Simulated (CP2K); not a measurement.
CP2K run on V₂GeC (P1, 8 atoms in the cell): self-consistent single point.

Method of the run: LDA (Pade form), GPW, DZVP-MOLOPT-SR-GTH basis, GTH-PADE potentials (GTH_POTENTIALS) (CP2K).

The change in words: atoms moved at random. Reference geometry:
```
V2GeC
1.0
    3.00529     0.00000     0.00000
   -1.50265     2.60266     0.00000
    0.00000     0.00000    12.02357
V Ge C
4 2 2
Cartesian
  1.50265   0.86755   7.08369
  0.00000   1.73511   4.93988
  0.00000   1.73511   1.07190
  1.50265   0.86755  10.95167
  1.50265   0.86755   3.00589
  0.00000   1.73511   9.01768
  0.00000   0.00000   6.01178
  0.00000   0.00000   0.00000
```

Reference input (self-consistent single point, DFT LDA (Pade form), GPW, DZVP-MOLOPT-SR-GTH basis, GTH-PADE potentials (GTH_POTENTIALS)): CUTOFF = 600 Ry; REL_CUTOFF = 40 Ry; SMEAR/METHOD = FERMI_DIRAC; ELECTRONIC_TEMPERATURE = 580.23 K; KPOINTS/SCHEME = MONKHORST-PACK 9 9 2; GAMMA_CENTERED = T; XC_FUNCTIONAL = PADE; V/BASIS_SET = DZVP-MOLOPT-SR-GTH-q13; V/POTENTIAL = GTH-PADE-q13; Ge/BASIS_SET = DZVP-MOLOPT-SR-GTH-q4; Ge/POTENTIAL = GTH-PADE-q4; C/BASIS_SET = DZVP-MOLOPT-SR-GTH-q4. This run's input differs from it in these lines:

```diff
@@ -70,10 +70,10 @@
       SCALED
-      V        0.66666700     0.33333300     0.58915000
-      V        0.33333300     0.66666700     0.41085000
-      V        0.33333300     0.66666700     0.08915000
-      V        0.66666700     0.33333300     0.91085000
-      Ge       0.66666700     0.33333300     0.25000000
-      Ge       0.33333300     0.66666700     0.75000000
-      C        0.00000000     0.00000000     0.50000000
-      C        0.00000000     0.00000000     0.00000000
+      V        0.68512500     0.33960200     0.59156100
+      V        0.33712100     0.67354900     0.40989800
+      V        0.30137500     0.64598100     0.08661500
+      V        0.68445500     0.35140600     0.90791100
+      Ge       0.67731500     0.35073900     0.24910000
+      Ge       0.33947900     0.67027800     0.74841500
+      C       -0.01557500    -0.01236000     0.50065200
+      C       -0.00929500    -0.01919400     0.00584800
     &END COORD
```

Output (repeated stretches shortened):

```
 SCF WAVEFUNCTION OPTIMIZATION

  Step     Update method      Time    Convergence         Total energy    Change
     1 NoMix/Diag. 0.30E+00      -     1.62513082      -307.8027437534 -3.08E+02
     2 Broy./Diag. 0.30E+00      -     0.21058511      -308.3237916843 -5.21E-01
     3 Broy./Diag. 0.30E+00      -     0.32306845      -306.0832697378  2.24E+00
     4 Broy./Diag. 0.30E+00      -     0.25890129      -306.2882791164 -2.05E-01
     5 Broy./Diag. 0.30E+00      -     0.09530667      -306.3490777473 -6.08E-02
     6 Broy./Diag. 0.30E+00      -     0.09495169      -305.8072873154  5.42E-01
   [... 6 lines left out ...]
    13 Broy./Diag. 0.30E+00      -     0.00003803      -305.6810931129  1.02E-04
    14 Broy./Diag. 0.30E+00      -     0.00000762      -305.6807678080  3.25E-04
    15 Broy./Diag. 0.30E+00      -     0.00000261      -305.6808177791 -5.00E-05
    16 Broy./Diag. 0.30E+00      -     0.00000070      -305.6808089232  8.86E-06
  *** SCF run converged in    16 steps ***

  Overlap energy of the core charge distribution:               0.00000000003982
  Self energy of the core charge distribution:               -551.11760336717157
  Core Hamiltonian energy:                                    145.44471801300915
  Hartree energy:                                             139.92802781644721
  Exchange-correlation energy:                                -39.93438348266567
  Electronic entropic energy:                                  -0.00156790291911
  Fermi energy:                                                 0.43104927831410

  Total energy:                                              -305.68080892316505
  Total energy (extrapolated to T->0):                       -305.68002497170551

                     Mulliken Population Analysis

   [... lines left out ...]

 STRESS| Analytical stress tensor [bar]
 STRESS|                        x                   y                   z
 STRESS|      x       -9.03497748664E+04  -1.24946476804E+03   7.05809671238E+03
 STRESS|      y       -1.24946476804E+03  -9.50821741280E+04   9.28874479767E+03
 STRESS|      z        7.05809671238E+03   9.28874479767E+03  -8.79984123997E+04
 STRESS| 1/3 Trace                                            -9.11434537980E+04
```

The run converged in 16 iterations. Against the reference run the free energy rises by 29.2 meV/atom, the pressure goes from -9.49 to -9.11 GPa and the largest force goes from 0.347 to 1.803 eV/Å.

The starting cell comes from a database of computed structures (which also holds hypothetical and non-ambient phases and stackings), without a prior relaxation at this level. For this run, on top of that: atoms moved at random. Spin polarisation is off. Values carry the incompleteness of an atom-centred basis. With a pressure of about -9 GPa the cell is away from its equilibrium volume at this level. Forces in this geometry exceed 1 eV/Å.

Cost on one core of a shared machine: roughly 2 min.
